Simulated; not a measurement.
Consider a (001) superlattice of 6 layers of LiBr and 6 of KF (both in the rock salt type), in-plane lattice that of BaO; the cell holds Li6Br6K6F6. Offsets are the edge of KF less that of LiBr.

Levels used, each named beside its values: PBE (plane waves to 420 eV, PAW); HSE06 (plane waves to 420 eV, PAW). Geometries and values that name no level are of the first. Spin–orbit coupling is left out; PBE gaps are too small against experiment. Its k-point mesh 6×6×1, Fermi–Dirac width 0.01 eV. HSE06 ran on meshes of its own (4×4×1, 5×5×4); its edges and gaps are taken over the mesh and over extra points off it, mostly where PBE has its edges.

Problem. Predict its period, gap and band alignment.

Solution. 
* **period**: 33.38 Å
* **in-plane lattice vector**: 3.941 Å
* **strain of bulk LiBr held on this lattice, in plane and along the normal**: +1.16 %, then -0.93 %
* **strain of bulk KF held on this lattice, in plane and along the normal**: +2.84 %, then -1.29 %
* **PBE gap of the superlattice over the mesh and listed points off it**: 4.84 eV
* **HSE06 gap of the superlattice over the mesh and listed points off it**: 6.05 eV
* **valence offset, KF less LiBr (PBE)**: -0.61 eV
* **conduction offset, KF less LiBr (PBE)**: +0.27 eV
* **alignment (PBE)**: type I (straddling)
* **valence offset, KF less LiBr (HSE06 edges on the PBE line-up)**: -1.35 eV
* **conduction offset, KF less LiBr (HSE06 edges on the PBE line-up)**: +0.28 eV
* **alignment (HSE06 edges on the PBE line-up)**: type I (straddling)
* **valence offset with the HSE06 line-up**: -1.30 eV
* **conduction offset with the HSE06 line-up**: +0.33 eV
